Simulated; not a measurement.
**GaSe: pressure series**

Start from GaSe in the beta-GaS type structure (space group P6_3/mmc, No. 194; a = 3.754 Å, c = 16.118 Å; layered, stacked along the Cartesian z axis).

Cell and atoms are relaxed at each pressure.

All numbers come from r2SCAN+rVV10 (PAW, spin-orbit coupling left out).

Notes on the quantities. enthalpy: H = E + PV relative to the base's energy.

| change | band gap | enthalpy | shortest interatomic distance | density |
|---|---|---|---|---|
| base | 1.47 eV | – | 2.431 Å | 5.02 g/cm³ |
| pressure −1 GPa | 1.60 eV | -0.16 eV/atom | 2.443 Å | 4.74 g/cm³ |
| pressure 0.9 GPa | 1.37 eV | +0.14 eV/atom | 2.422 Å | 5.17 g/cm³ |
| pressure 2.1 GPa | 1.26 eV | +0.31 eV/atom | 2.410 Å | 5.32 g/cm³ |
| pressure 4.5 GPa | 1.09 eV | +0.65 eV/atom | 2.389 Å | 5.56 g/cm³ |
| pressure 9 GPa | 0.75 eV | +1.26 eV/atom | 2.355 Å | 5.91 g/cm³ |
| pressure 15 GPa | 0.41 eV | +2.01 eV/atom | 2.318 Å | 6.29 g/cm³ |
| pressure 22.5 GPa | zero | +2.90 eV/atom | 2.279 Å | 6.69 g/cm³ |
| pressure 30 GPa | zero | +3.74 eV/atom | 2.245 Å | 7.05 g/cm³ |

The mesh was chosen for an insulator and is coarse for the gapless case. Load acts through the strain it causes; cell and atoms are relaxed under it. No phonon test of stability was made. Competing high-pressure phases were not computed. All final runs are without spin polarisation. Gaps under 0.05 eV, about the width of the smearing, are given as zero. The zero or small gap of GaSe under pressure 22.5 GPa and GaSe under pressure 30 GPa can change with the level of theory.
